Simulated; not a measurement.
The parent structure is ZrC in the rock salt structure (space group Fm-3m, No. 225; a = 4.709 Å; relaxed with 0.1 eV smearing). Axes: x, y, z lie along the cube axes.

The values are results of PBE, PAW, 420 eV (no SOC), not measurements.

Strains are applied to the cell and any free atomic positions relax.

One change was made to it. Results:

| quantity | base | after |
|---|---|---|
| energy relative to the base (free energy F) | 0 meV/atom | +10 meV/atom |
| band gap | zero | zero |

### Question
Name the change that was made.
A) tensor shear ε_xy = +0.29 %
B) tensor shear ε_xy = +2.00 %
C) tensor shear ε_xy = +1.71 %

### Answer
B, tensor shear ε_xy = +2.00 %. For comparison, the energy relative to the base in the other runs: tensor shear ε_xy = +1.71 % gives +7.3 meV/atom; tensor shear ε_xy = +0.29 % gives +0.2 meV/atom.

Stability against distortions was not tested. All final runs are without spin polarisation.
